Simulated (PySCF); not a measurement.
PySCF 2.14.0, PBE0/def2-tzvp, df: Ca(Cl)2 ([Cl][Ca][Cl]), 3 atoms. The geometry is a generated start, not checked to be a minimum at this level.

```yaml
task: energy and gradient
method: pbe0
basis: def2-tzvp
two_electron_scheme: density fitting
mol.max_memory: 7000 MB
mf.init_guess: minao (default)
mf.DIIS: CDIIS (default)
mf.diis_space: 8 (default)
mf.conv_tol: 1e-09 (default)
basis functions (reference run): 110
grid points (reference run): 283832
```

```xyz
3

Ca     0.0501    -0.0370     0.0409
Cl     1.6680     0.4330    -1.6215
Cl    -1.7181    -0.3960     1.5806
```

Yardstick: the run with mf.grids.level = 8, which is not proven converged either. Each setting ran once; only counts and results are compared.

Measured:

```tsv
setting	grid points	energy against the reference	difference in forces (largest component)
the reference	283832	—	—
mf.grids.level = 6	186800	+0.0095 meV/atom	0.32 meV/Å
mf.grids.level = 5	130832	−0.0042 meV/atom	0.22 meV/Å
mf.grids.level = 4	87376	−0.0083 meV/atom	1.9 meV/Å
mf.grids.level = 3 (default)	58184	−0.024 meV/atom	9.9 meV/Å
mf.grids.level = 2	36568	−0.033 meV/atom	32 meV/Å
mf.grids.level = 1	19968	+2.5 meV/atom	85 meV/Å
```

**Question.** Estimate the difference from the reference for mf.grids.level = 0.

**Answer.** grid points: 5672; energy against the reference: −27 meV/atom; difference in forces (largest component): 400 meV/Å. Total energies are compared; such shifts often cancel in part in energy differences. The gradients leave out the derivatives of the grid weights.
